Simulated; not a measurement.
Si_N in metastable zinc-blende AlN (start: the N site; 64-site cell, 2×2×2 shifted sampling). These are PBE, PAW (plane waves to 420 eV) values and carry that method's errors. Total energies of the localised charge states, counted from that of charge +1, and their image corrections (point charge with alignment); the host's valence-band maximum lies at 6.722 eV on the cells' energy zero and its gap is 3.31 eV.

```csv
charge,moment (μB),E − E(first) (eV),correction (eV)
+1,2.0,0.000,0.373
0,1.0,8.610,0.000
−1,not spin-polarised,17.433,0.077
```

Problem. Derive the transition levels above the valence-band maximum and say which of them are thermodynamic.

Solution. A level is the Fermi energy at which two charges have equal formation energy: ε(q/q′) = [E(q′) + corr(q′) − E(q) − corr(q)] / (q − q′) − E_VBM.
ε(+1/0) = [(8.610 + 0.000) − (0.000 + 0.373)] / 1 − 6.722 = 1.52 eV
ε(0/−1) = [(17.433 + 0.077) − (8.610 + 0.000)] / 1 − 6.722 = 2.18 eV
Thermodynamic levels at least 0.1 eV inside the gap: (+1/0) at 1.52 eV; (0/−1) at 2.18 eV. They hold to tenths of an eV in this cell. Only the charges listed were compared.
